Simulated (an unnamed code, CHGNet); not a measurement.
For ZnGa2Se4 (I-4, No. 82, 7 atoms in the cell; start mp-15776), the machine-learned potential CHGNet-r²SCAN (trained on r²SCAN data) gives:

- lattice constant a = 5.638 Å
- c axis length = 10.937 Å

Task: What does PBEsol (unnamed code, plane waves, PAW) give for the same quantities?

Result: 
- lattice constant a: 5.507 Å (shrinks by 2.3 %)
- lattice parameter c: 10.857 Å (drops by 0.7 %)

Changes are worked out from the printed values.

Unless a cell is named, each level is at its own relaxed cell (CHGNet-r²SCAN 24.83, PBEsol 23.52 Å³/atom).

Caveats: the relaxation could not lower the start's symmetry, so the cell can be a saddle point above a distorted one (CHGNet-r²SCAN, PBEsol). The unnamed code's density-functional and Hartree–Fock values are scalar-relativistic unless marked +SOC, with PAW data made under PBE.

A start named mp-… is a Materials Project structure, which need not be a measured phase.
